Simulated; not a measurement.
A working input for La2Bi (P1, 6 atoms in the cell) (DFT, r2SCAN, plane waves, default PAW files made with PBE):

Input:
```yaml
# La2Bi
crystal:
  lattice:
    - [-2.35004000, 2.35004000, 9.37393000]
    - [2.35004000, -2.35004000, 9.37393000]
    - [2.35004000, 2.35004000, -9.37393000]
  atoms:
    - { symbol: La, position: [-0.00261000, 0.50619700, 0.50378200] }
    - { symbol: La, position: [0.49731000, -0.00646200, 0.48841900] }
    - { symbol: La, position: [0.67746200, 0.67122100, -0.00714000] }
    - { symbol: La, position: [0.31645700, 0.30518600, -0.01235700] }
    - { symbol: Bi, position: [0.86829100, 0.88704800, 0.02744800] }
    - { symbol: Bi, position: [0.14309000, 0.13680900, -0.00015200] }
basis:
  ecutwfc: 500.0
kpoints:
  mp_grid:
    grid: [5, 5, 6]
hamiltonian:
  xc: r2scan
  pseudopotentials:
    kind: paw
scf:
  occupations:
    method: gaussian
    width: 0.05
output:
  forces: true
  eigenvalues: true
  stress: true
```

The run converged in 9 iterations: free energy E − TS (on the zero of these files) -49886.1999 eV; Fermi level (on the code's own zero) 11.50 eV; pressure -0.14 GPa; largest force (vector length) 0.660 eV/Å. Each of these slips is then made, one at a time:

(1)
```diff
+  convergence:
+    dr2_threshold: 1.0e-01 eV
```

(2)
```diff
-    - [-2.35004000, 2.35004000, 9.37393000]
-    - [2.35004000, -2.35004000, 9.37393000]
-    - [2.35004000, 2.35004000, -9.37393000]
+    - [-1.24358800, 1.24358800, 4.96047000]
+    - [1.24358800, -1.24358800, 4.96047000]
+    - [1.24358800, 1.24358800, -4.96047000]
```

(3)
```diff
-    - { symbol: La, position: [-0.00261000, 0.50619700, 0.50378200] }
+    - { element: La, position: [-0.00261000, 0.50619700, 0.50378200] }
```

**Question.** How does each altered input end?

**Answer.** 
(1) A convergence threshold that is too loose. The run converged in 6 iterations, and against the sound input the free energy hardly moves (within 1 meV/atom), the pressure stays at -0.14 GPa and the largest force stays at 0.660 eV/Å. The full log also holds (shortened here): “iter 3 did not close the SCF: its close was put off for the readings that it lacked (scf_convergence_deferred on its scf_iter line)” and “iter 4 did not close the SCF: its close was put off for the readings that it lacked (scf_convergence_deferred on its scf_iter line)”.

(2) Cell lengths in the wrong unit (bohr against Å). The run converged in 17 iterations without an error; against the sound input the free energy rises by 81.6 eV/atom, the pressure goes from -0.14 to 5010 GPa and the largest force goes from 0.660 to 51.66 eV/Å.

(3) A keyword that the program does not know. The program stopped before any SCF iteration.
```
Error: YAML parse error: error: line 8 column 9: unknown field `element`, expected one of symbol, position, position_ang, spin, spin_axis, wyckoff
  --> <input>:8:9
   |
 6 |     - [2.35004000, 2.35004000, -9.37393000]
 7 |   atoms:
 8 |     - { element: La, position: [-0.00261000, 0.50619700, 0.50378200] }
   |         ^ unknown field `element`, e [...]
```

The starting cell comes from a database of computed structures (which also holds hypothetical and non-ambient phases and stackings), without a prior relaxation at this level. Its atoms were displaced at random from the sites of space group no. 139. The program's pressure includes its estimate of the finite-basis (Pulay) stress.

Left out of this page: 3 runs of the series outside the window shown, repeating another row's setting, or not comparable; 1 run of the series stopped by limits of time or memory.
